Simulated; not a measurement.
## (Si)2/(GaP)4 zinc blende (110) superlattice on Si

A (110) superlattice of 2 layers of Si and 4 of GaP (both in the zinc blende type), in-plane lattice that of Si; the cell holds Si4Ga4P4.

The numbers are results of PBE (plane waves to 420 eV, PAW), not measurements. Scalar-relativistic, without spin–orbit coupling; PBE gaps are too small against experiment. Its k-point mesh 6×5×2, Fermi–Dirac width 0.01 eV.

The period comes out as 11.68 Å and the in-plane lattice vector is 3.869 Å. The strain of bulk GaP held on this lattice, in plane and along the normal comes out as -0.63 and -0.70 %, then +0.36 % and the PBE gap of the superlattice over the mesh and listed points off it is 1.06 eV.

```
CELL_PARAMETERS angstrom
      3.86904     0.00000     0.00000
      0.00000     5.46735     0.00000
      0.00000     0.00000    11.68470
ATOMIC_POSITIONS crystal
  Si 0.00000 0.98024 0.99912
  Si 0.50000 0.22833 0.00194
  Si 0.50000 0.48024 0.16618
  Si 0.00000 0.72833 0.16336
  Ga 0.00000 0.00078 0.32777
  P  0.50000 0.25856 0.33221
  Ga 0.50000 0.51557 0.49824
  P  0.00000 0.76651 0.50012
  Ga 0.00000 0.01557 0.66706
  P  0.50000 0.26651 0.66518
  Ga 0.50000 0.50078 0.83752
  P  0.00000 0.75856 0.83309
```
